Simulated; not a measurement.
Band offset of GaAs/AlAs (0001) on GaAs by the potential line-up, from a (0001) superlattice of 14 layers of GaAs and 6 of AlAs (both in the wurtzite type), in-plane lattice that of GaAs; the cell holds Ga14As20Al6 (GaAs and AlAs held in this type, which need not be the stable form). Offsets are the edge of AlAs less that of GaAs.

Levels used, each named beside its values: PBE (plane waves to 420 eV, PAW); HSE06 (plane waves to 420 eV, PAW). Geometries and values that name no level are of the first. No spin–orbit coupling; PBE gaps are too small against experiment. Its k-point mesh 9×9×1, Fermi–Dirac width 0.01 eV. HSE06 ran on meshes of its own (6×6×3); its edges and gaps are taken over the mesh and over extra points off it, mostly where PBE has its edges.

```
quantity (eV)                                         GaAs   AlAs
---------------------------------------------------  -----  -----
valence edge over the bulk's mean potential (HSE06)  1.294  0.696
conduction edge over the same (HSE06)                2.304  3.088
```

In the superlattice the mean electrostatic potential energy in AlAs lies +0.117 eV against that in GaAs (PBE).

Work out the offsets and the type of alignment.

Valence: 0.696 − (1.294) + (+0.117) = -0.481 eV. Conduction: 3.088 − (2.304) + (+0.117) = +0.901 eV. The junction is type I (straddling).
